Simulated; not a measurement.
Consider the energy of one form of NaZnH3 over another. The value is E(A) − E(B), in meV per atom.

A: NaZnH3 (cubic perovskite, Pm-3m), 5 atoms in the cell; this is a structure built by hand that this text hasn't matched to a measured one, k-point mesh 10×10×10 on the run's own vectors.
```xyz
5
Lattice="3.6842 0.0000 0.0000 0.0000 3.6842 0.0000 0.0000 0.0000 3.6842" Properties=species:S:1:pos:R:3 pbc="T T T"
Na     0.0000     0.0000     0.0000
Zn     1.8421     1.8421     1.8421
H      1.8421     1.8421     0.0000
H      1.8421     0.0000     1.8421
H      0.0000     1.8421     1.8421
```

B: NaZnH3 (Pnma), 20 atoms in the cell; this is a structure built by hand that this text hasn't matched to a measured one, k-point mesh 7×7×5 on the run's own vectors.
```yaml
crystal:
  lattice:
    - [0.00000, 0.00000, 5.21956]
    - [5.18822, 0.00000, 0.00000]
    - [0.00000, 7.37864, 0.00000]
  atoms:
    - { symbol: Na, position: [0.00004, 0.00618, 0.25000] }
    - { symbol: Na, position: [0.99996, 0.99382, 0.75000] }
    - { symbol: Na, position: [0.50004, 0.49382, 0.75000] }
    - { symbol: Na, position: [0.49996, 0.50618, 0.25000] }
    - { symbol: Zn, position: [0.00000, 0.50000, 0.50000] }
    - { symbol: Zn, position: [0.50000, 0.00000, 0.50000] }
    - { symbol: Zn, position: [0.50000, 0.00000, 0.00000] }
    - { symbol: Zn, position: [0.00000, 0.50000, 0.00000] }
    - { symbol: H, position: [0.22119, 0.76367, 0.01839] }
    - { symbol: H, position: [0.77881, 0.23633, 0.98161] }
    - { symbol: H, position: [0.72119, 0.73633, 0.98161] }
    - { symbol: H, position: [0.27881, 0.26367, 0.01839] }
    - { symbol: H, position: [0.27881, 0.26367, 0.48161] }
    - { symbol: H, position: [0.72119, 0.73633, 0.51839] }
    - { symbol: H, position: [0.77881, 0.23633, 0.51839] }
    - { symbol: H, position: [0.22119, 0.76367, 0.48161] }
    - { symbol: H, position: [0.53638, 0.99634, 0.25000] }
    - { symbol: H, position: [0.46362, 0.00366, 0.75000] }
    - { symbol: H, position: [0.03638, 0.50366, 0.75000] }
    - { symbol: H, position: [0.96362, 0.49634, 0.25000] }
```

All numbers come from an electronic-structure code, plane waves with PAW, the program's default PAW set, cutoff 420 eV, 500 eV for r2SCAN. The structures are at rest with PBE; other levels are single points on them. Neutral cells; Fermi-Dirac smearing of at most 0.05 eV in the solids, energies taken to zero width. The lattices are those relaxed with PBE, so at other levels the solids can be strained, which adds to the spread. Larger cells are relaxed from a start prepared with the learned potential CHGNet, on a coarser mesh till forces fall under 0.03 eV/Å, which some starts already meet. A dispersion term (D3(BJ), or D4 for r2SCAN) was computed beside these levels and is taken off wherever the name lacks it. Static lattices, no vibrational contributions. The structures are the rest points that the relaxations reached, not proven lowest.

Estimate the value that r2SCAN returns for this input.

1 meV/atom for A less B, too close to call.

List the value at the remaining levels and say how far they part.


| Method | value (meV/atom) | less r2SCAN |
|---|---|---|
| PBE | 0 | -1 |

The levels shown span only 1 meV/atom, too little to tell them apart.
